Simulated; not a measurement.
## CdSe, response to strain

The parent structure is CdSe in the zinc blende structure (space group F-43m, No. 216; a = 6.196 Å). Axes: x, y, z lie along the cube axes.

Strains are applied to the cell and any free atomic positions relax; under biaxial strain the out-of-plane vector relaxes too; under stress the whole cell relaxes.

Levels (PAW, earlier PAW set): PBE (420 eV, scalar-relativistic without spin-orbit coupling); r2SCAN (500 eV, spin-orbit coupling left out).

The base cell above is that of PBE; each level relaxes its own structures.

Notes on the quantities. energy relative to the base: free energy F.

| case | energy relative to the base, PBE | energy relative to the base, r2SCAN |
|---|---|---|
| biaxial strain −4.63 %, plane normal [001], relaxed out of plane | +18 meV/atom | +18 meV/atom |
| biaxial strain −0.20 %, plane normal [110], relaxed out of plane | +0.1 meV/atom | +0.1 meV/atom |
| biaxial strain +3.82 %, plane normal [110], relaxed out of plane | +19 meV/atom | +20 meV/atom |
| isotropic strain −0.59 % | +1.3 meV/atom | +1.5 meV/atom |
| isotropic strain +0.56 % | +1.2 meV/atom | +1.3 meV/atom |
| isotropic strain +1.24 % | +5.5 meV/atom | +6.1 meV/atom |
| uniaxial strain ε_zz = +0.70 % | +0.3 meV/atom | +0.3 meV/atom |
| uniaxial stress, 0.5 GPa tension along z | +0.9 meV/atom | +0.8 meV/atom |
| strain tensor (xx, yy, zz, yz, xz, xy) = (−0.85, +0.12, −1.99, +0.73, +0.26, −0.49) % | +4.2 meV/atom | +4.6 meV/atom |
| uniaxial stress, 2 GPa compression along x | +26 meV/atom | +33 meV/atom |
| tensor shear ε_xz = −2.31 % | +4.3 meV/atom | +4.3 meV/atom |
| strain tensor (xx, yy, zz, yz, xz, xy) = (−0.26, −0.12, +1.90, +0.48, +0.35, −0.11) % | +1.7 meV/atom | +1.8 meV/atom |

The two levels differ by at most about 7.1 meV/atom. Near ties aside, they put the cases in the same order.

A biaxial case was relaxed in a doubled cell and then solved in the primitive one. Stability under load was not tested beyond the relaxation.
